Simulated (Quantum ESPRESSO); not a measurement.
**A self-consistent single point of TiIn (P4/mmm, 2 atoms in the cell) with Quantum ESPRESSO**

Level of theory: PBEsol, GBRV 1.5 ultrasoft (PBESOL) pseudopotentials (plane waves; Quantum ESPRESSO).

This input was run:

```fortran
&control
 calculation = 'scf'
 prefix = 'TiIn'
 outdir = './tmp/'
 pseudo_dir = './'
 verbosity = 'high'
 tprnfor = .true.
 tstress = .true.
/
&system
 ibrav = 0
 nat = 2
 ntyp = 2
 ecutwfc = 50
 ecutrho = 400
 occupations = 'smearing'
 smearing = 'fd'
 degauss = 0.0073499
/
&electrons
 conv_thr = 1.0d-9
 mixing_beta = 0.3
/
ATOMIC_SPECIES
Ti    47.8670  ti_pbesol_v1.4.uspp.F.UPF
In   114.8180  in_pbesol_v1.4.uspp.F.UPF
ATOMIC_POSITIONS angstrom
Ti    1.4817555000    1.4817555000    2.1196520000
In    0.0000000000    0.0000000000    0.0000000000
K_POINTS automatic
15 15 10  0 0 0
CELL_PARAMETERS angstrom
   2.9635110000     0.0000000000     0.0000000000
   0.0000000000     2.9635110000     0.0000000000
   0.0000000000     0.0000000000     4.2393040000
```

Output, abridged:

```
     Message from routine setup:
     using ibrav=0 with symmetry is DISCOURAGED, use correct ibrav instead
     G-vector sticks info
     --------------------
     sticks:   dense  smooth     PW     G-vecs:    dense   smooth      PW
     Sum         997     497    149                33911    11941    2105

     bravais-lattice index     =            0
     lattice parameter (alat)  =       5.6002  a.u.
     unit-cell volume          =     251.2489 (a.u.)^3
     number of atoms/cell      =            2
     number of atomic types    =            2
     number of electrons       =        25.00
     number of Kohn-Sham states=           17
     kinetic-energy cutoff     =      50.0000  Ry
     charge density cutoff     =     400.0000  Ry
     scf convergence threshold =      1.0E-09
     mixing beta               =       0.3000
     number of iterations used =            8  plain     mixing
     Exchange-correlation= SLA  PW   PSX  PSC
                           (   1   4  10   8   0   0   0)

     crystal axes: (cart. coord. in units of alat)
               a(1) = (   1.000000   0.000000   0.000000 )
               a(2) = (   0.000000   1.000000   0.000000 )
               a(3) = (   0.000000   0.000000   1.430501 )

     reciprocal axes: (cart. coord. in units 2 pi/alat)
               b(1) = (  1.000000  0.000000  0.000000 )
               b(2) = (  0.000000  1.000000  0.000000 )
               b(3) = (  0.000000  0.000000  0.699056 )

     ./ti_pbesol_v1.4.uspp.F.UPF
     Pseudo is Ultrasoft + core correction, Zval = 12.0
     Using radial grid of  851 points,  6 beta functions with:
     Q(r) pseudized with  6 coefficients,  rinner =    1.000   1.000   1.000
                                                       1.000   1.000

     ./in_pbesol_v1.4.uspp.F.UPF
     Pseudo is Ultrasoft + core correction, Zval = 13.0
     Using radial grid of  889 points,  6 beta functions with:
     Q(r) pseudized with  6 coefficients,  rinner =    1.400   1.400   1.400
                                                       1.400   1.400

     atomic species   valence    mass     pseudopotential
     Ti               12.00    47.86700     Ti( 1.00)
     In               13.00   114.81800     In( 1.00)

     16 Sym. Ops., with inversion, found

   Cartesian axes

     site n.     atom                  positions (alat units)
         1        Ti     tau(   1) = (   0.5000000   0.5000000   0.7152503  )
         2        In     tau(   2) = (   0.0000000   0.0000000   0.0000000  )

   Crystallographic axes

     site n.     atom                  positions (cryst. coord.)
         1        Ti     tau(   1) = (  0.5000000  0.5000000  0.5000000  )
         2        In     tau(   2) = (  0.0000000  0.0000000  0.0000000  )

     number of k points=   216  Fermi-Dirac smearing, width (Ry)=  0.0073
                       cart. coord. in units 2pi/alat
        k(    1) = (   0.0000000   0.0000000   0.0000000), wk =   0.0008889
        k(    2) = (   0.0000000   0.0000000   0.0699056), wk =   0.0017778
        k(    3) = (   0.0000000   0.0000000   0.1398112), wk =   0.0017778
   [... 213 lines left out ...]

     Dense  grid:    33911 G-vectors     FFT dimensions: (  36,  36,  54)

     Smooth grid:    11941 G-vectors     FFT dimensions: (  25,  25,  40)

     Initial potential from superposition of free atoms

     starting charge      22.5000, renormalised to      25.0000

     negative rho (up, down):  8.605E-04 0.000E+00

     Self-consistent Calculation

     iteration #  1     ecut=    50.00 Ry     beta= 0.30
     Davidson diagonalization with overlap

---- Real-time Memory Report at c_bands before calling an iterative solver
           145 MiB given to the printing process from OS
           112 MiB allocation reported by mallinfo(arena+hblkhd)
------------------
     ethr =  1.00E-02,  avg # of iterations =  3.3

     negative rho (up, down):  9.179E-04 0.000E+00

     total energy              =    -251.94189221 Ry
     estimated scf accuracy    <       4.15563223 Ry

     iteration #  2     ecut=    50.00 Ry     beta= 0.30
     Davidson diagonalization with overlap

---- Real-time Memory Report at c_bands before calling an iterative solver
           236 MiB given to the printing process from OS
           123 MiB allocation reported by mallinfo(arena+hblkhd)
------------------
     ethr =  1.00E-02,  avg # of iterations =  2.0

     negative rho (up, down):  8.854E-04 0.000E+00

     total energy              =    -252.28655191 Ry
     estimated scf accuracy    <       0.38095297 Ry

     iteration #  3     ecut=    50.00 Ry     beta= 0.30
     Davidson diagonalization with overlap

---- Real-time Memory Report at c_bands before calling an iterative solver
           236 MiB given to the printing process from OS
           123 MiB allocation reported by mallinfo(arena+hblkhd)
------------------
     ethr =  1.52E-03,  avg # of iterations =  3.1

     negative rho (up, down):  7.133E-04 0.000E+00

     total energy              =    -252.36533556 Ry
     estimated scf accuracy    <       0.04375999 Ry

   [... 7 blocks of this kind left out ...]

     iteration # 11     ecut=    50.00 Ry     beta= 0.30
     Davidson diagonalization with overlap

---- Real-time Memory Report at c_bands before calling an iterative solver
           239 MiB given to the printing process from OS
           125 MiB allocation reported by mallinfo(arena+hblkhd)
------------------
     ethr =  1.62E-10,  avg # of iterations =  2.0

     negative rho (up, down):  5.372E-04 0.000E+00

     total energy              =    -252.36807820 Ry
     estimated scf accuracy    <       0.00000007 Ry

     iteration # 12     ecut=    50.00 Ry     beta= 0.30
     Davidson diagonalization with overlap

---- Real-time Memory Report at c_bands before calling an iterative solver
           239 MiB given to the printing process from OS
           125 MiB allocation reported by mallinfo(arena+hblkhd)
------------------
     ethr =  1.62E-10,  avg # of iterations =  3.3

     negative rho (up, down):  5.371E-04 0.000E+00

     End of self-consistent calculation

          k = 0.0000 0.0000 0.0000 (  1475 PWs)   bands (ev):

   -42.8931 -19.4122 -19.0300 -19.0300  -1.1368  -0.7755  -0.3665  -0.3665
    -0.2566   4.1174  12.3805  13.0266  13.0989  15.6007  15.6007  16.4596
    19.3908

     occupation numbers
     1.0000   1.0000   1.0000   1.0000   1.0000   1.0000   1.0000   1.0000
     1.0000   1.0000   1.0000   0.9995   0.9990   0.0000   0.0000   0.0000
     0.0000

          k = 0.0000 0.0000 0.0699 (  1486 PWs)   bands (ev):

   -42.8931 -19.4133 -19.0300 -19.0300  -1.1361  -0.7709  -0.3658  -0.3658
    -0.2564   4.2036  11.6913  13.0939  13.4246  15.5411  15.5411  16.4579
    19.8321

     occupation numbers
     1.0000   1.0000   1.0000   1.0000   1.0000   1.0000   1.0000   1.0000
     1.0000   1.0000   1.0000   0.9991   0.9749   0.0000   0.0000   0.0000
     0.0000

   [... 214 blocks of this kind left out ...]

     the Fermi energy is    13.7905 ev

!    total energy              =    -252.36807822 Ry
     estimated scf accuracy    <          9.5E-11 Ry
     smearing contrib. (-TS)   =      -0.00396422 Ry
     internal energy E=F+TS    =    -252.36411400 Ry

     The total energy is F=E-TS. E is the sum of the following terms:
     one-electron contribution =     -66.89535815 Ry
     hartree contribution      =      50.28674981 Ry
     xc contribution           =     -55.39744817 Ry
     ewald contribution        =    -180.35805749 Ry

     convergence has been achieved in  12 iterations

     negative rho (up, down):  5.371E-04 0.000E+00

     Forces acting on atoms (cartesian axes, Ry/au):

     atom    1 type  1   force =     0.00000000    0.00000000    0.00000000
     atom    2 type  2   force =     0.00000000    0.00000000    0.00000000

     Total force =     0.000000     Total SCF correction =     0.000000

     negative rho (up, down):  5.371E-04 0.000E+00
          total   stress  (Ry/bohr**3)                   (kbar)     P=      -12.14
  -0.00007385   0.00000000   0.00000000          -10.86        0.00        0.00
   0.00000000  -0.00007385   0.00000000            0.00      -10.86        0.00
   0.00000000   0.00000000  -0.00009983            0.00        0.00      -14.69

   JOB DONE.
```

The run converged in 12 iterations.

The starting cell comes from a database of computed structures (which also holds hypothetical and non-ambient phases and stackings), without a prior relaxation at this level. Its lattice was rescaled by a random factor within 2.5 % of one. Spin polarisation is off.

Cost on one core of a shared machine: roughly 90 s.
